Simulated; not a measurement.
Starting structure for a constructed model of the (111) surface of fcc Ni, ferromagnetic, p(2x2) layer of Pb, one a cell, on the site that continues the host's stacking (bottom of the slab: a bare face, its two planes held).

```
CELL_PARAMETERS angstrom
      4.97715     0.00000     0.00000
     -2.48857     4.31034     0.00000
      0.00000     0.00000    29.00000
ATOMIC_POSITIONS crystal
  Ni 0.16667 0.83333 0.28300
  Ni 0.16667 0.33333 0.28300
  Ni 0.66667 0.83333 0.28300
  Ni 0.66667 0.33333 0.28300
  Ni 0.33333 0.66667 0.35306
  Ni 0.33333 0.16667 0.35306
  Ni 0.83333 0.66667 0.35306
  Ni 0.83333 0.16667 0.35306
  Ni 0.50000 0.50000 0.42313
  Ni 0.50000 0.00000 0.42313
  Ni 0.00000 0.50000 0.42313
  Ni 0.00000 0.00000 0.42313
  Ni 0.66667 0.33333 0.49320
  Ni 0.66667 0.83333 0.49320
  Ni 0.16667 0.33333 0.49320
  Ni 0.16667 0.83333 0.49320
  Ni 0.83333 0.16667 0.56326
  Ni 0.83333 0.66667 0.56326
  Ni 0.33333 0.16667 0.56326
  Ni 0.33333 0.66667 0.56326
  Ni 0.00000 0.00000 0.63333
  Ni 0.00000 0.50000 0.63333
  Ni 0.50000 0.00000 0.63333
  Ni 0.50000 0.50000 0.63333
  Pb 0.16667 0.83333 0.71700
```

Calculation: PBE (plane waves to 420 eV, PAW).

Model: 25-atom slab, 12.6 Å thick at the start, 9x9x1 mesh, Fermi-Dirac 0.1 eV, dipole correction, 8 atoms held, the rest relaxed; symmetry of the start imposed; spin-polarised, no spin-orbit, no U. Held atoms (counted from 1): 1, 2, 3, 4, 5, 6, 7, 8.

Q: Which atoms move most when this structure relaxes, how far, and what energy is gained?

A: the energy falls by 0.19 eV. The run ends with a moment of 14.6 μB a cell. It is one candidate, not shown to be the stable structure of the face. Moves over a fifth of the largest (Å, atoms counted from 1):

```tsv
atom	Δx	Δy	Δz
Pb25	0.00	0.00	-0.25
Ni24	0.00	0.00	0.06
```

Path of the relaxation:

| step | E − E_final (eV) | largest force component (eV/Å) |
|---|---|---|
| 1 | 0.191 | 1.380 |
| 2 | 0.017 | 0.202 |
| 3 | 0.007 | 0.147 |
| 4 | 0.000 | 0.010 |
| 5 | 0.000 | 0.010 |
